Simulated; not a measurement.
Start of a relaxation of WSSe on WSSe on WSSe on WSSe (WSSe trigonal-prismatic (1H); facing atoms over hollows or bridges):

```
CELL_PARAMETERS angstrom
      3.22148     0.00000     0.00000
     -1.61074     2.78989     0.00000
      0.00000     0.00000    40.30000
ATOMIC_POSITIONS crystal
  S  0.66667 0.33333 0.22333
  W  0.33333 0.66666 0.26129
  Se 0.66667 0.33333 0.30397
  S  0.00000 0.00000 0.38089
  W  0.66667 0.33333 0.41886
  Se 0.00000 0.00000 0.46154
  S  0.33333 0.66666 0.53846
  W  0.00000 0.00000 0.57643
  Se 0.33333 0.66666 0.61911
  S  0.66667 0.33333 0.69603
  W  0.33333 0.66666 0.73400
  Se 0.66667 0.33333 0.77667
```

These are PBE+D3(BJ) (plane waves to 420 eV, PAW) values and carry that method's errors. Spin–orbit coupling is left out. Its k-point mesh 12×12×1, Fermi–Dirac width 0.01 eV. A dipole correction is on.

Held fixed: the whole cell; free forces relaxed under 0.012 eV/Å.

Question: What does it relax into, and how much energy is released?

Answer: The energy falls by 0.014 eV, and the end has space group P3m1, which the start had and the run cannot lower; the largest move of an atom within the cell is 0.173 Å (W2).

```
CELL_PARAMETERS angstrom
      3.22148     0.00000     0.00000
     -1.61074     2.78989     0.00000
      0.00000     0.00000    40.30000
ATOMIC_POSITIONS crystal
  S  0.66667 0.33333 0.22733
  W  0.33333 0.66667 0.26558
  Se 0.66667 0.33333 0.30812
  S  0.00000 0.00000 0.38217
  W  0.66667 0.33333 0.42036
  Se 0.00000 0.00000 0.46289
  S  0.33333 0.66667 0.53684
  W  0.00000 0.00000 0.57503
  Se 0.33333 0.66667 0.61757
  S  0.66667 0.33333 0.69188
  W  0.33333 0.66667 0.73008
  Se 0.66667 0.33333 0.77273
```
